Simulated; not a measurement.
Functionals compared on CO on the 1x1 (111) surface of fcc Pt, one in a 2x2 cell, started at the site 'bridge Pt-Pt (span 2.8 Å)', in the program (plane waves, PAW). The structure was relaxed with PBE; the other rows are single points on it, each with its references at the same level. Cutoff 420 eV (500 eV for r2SCAN).

Set-up: 18 atoms, 6.9 Å thick at the start under the adsorbate (thin: gaps and levels are the slab's own); mesh 6x6x1; 0.1 eV smearing; dipole correction on; 8 atoms held, the rest relaxed; start symmetry kept, larger cells not searched; no spin, no spin-orbit, no U, no dispersion correction. At the end it is bonded to 2 Pt. In PBE it is, or lies within 0.03 eV of, the lowest of the starts that converged. These notes are the PBE run's. Adsorption energies are against CO(g). A negative adsorption energy means that the adsorbate is more stable on the surface than in its reference.

```csv
functional,adsorption energy (eV),work function of the top face (eV),change of the work function (eV),rough cost of the single point
PBE,-1.67,6.35,0.67,–
RPBE,?,?,?,roughly 3.0 core-minutes
r2SCAN,-1.82,6.50,0.75,around 6 core-minutes (rough)
```

**Question.** Complete the blanks.

**Answer.** 
- RPBE, adsorption energy (eV): -1.32
- RPBE, work function of the top face (eV): 6.21
- RPBE, change of the work function (eV): 0.70

The program is a quantum-chemistry and plane-wave code.
